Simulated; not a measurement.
The reference is AlN in the wurtzite structure (space group P6_3mc, No. 186; a = 3.1302 Å, c = 5.0180 Å). Axes: x lies along a and z along c of the hexagonal cell.

Method: DFT with PBE, PAW potentials and a 420 eV plane-wave cutoff, no SOC.

Before the change:

The pressure is 0.00 GPa. The valence-band top at Γ is 0.00, -0.20, -0.20 eV.

One thing is altered: uniaxial strain ε_xx = +1.20 %, all other strain components held at zero, atoms relaxed at fixed cell.

**Question.** Predict the new pressure and valence-band top at Γ.

**Answer.** The pressure (mean of the normal stresses, compression positive) goes from zero to -2.32 GPa; the valence-band top at Γ (three highest levels, from the VBM) becomes 0.00, -0.21, -0.28 eV (base: 0.00, -0.20, -0.20 eV).

The levels and masses belong to the bands next to the band gap. Stability against distortions was not tested.
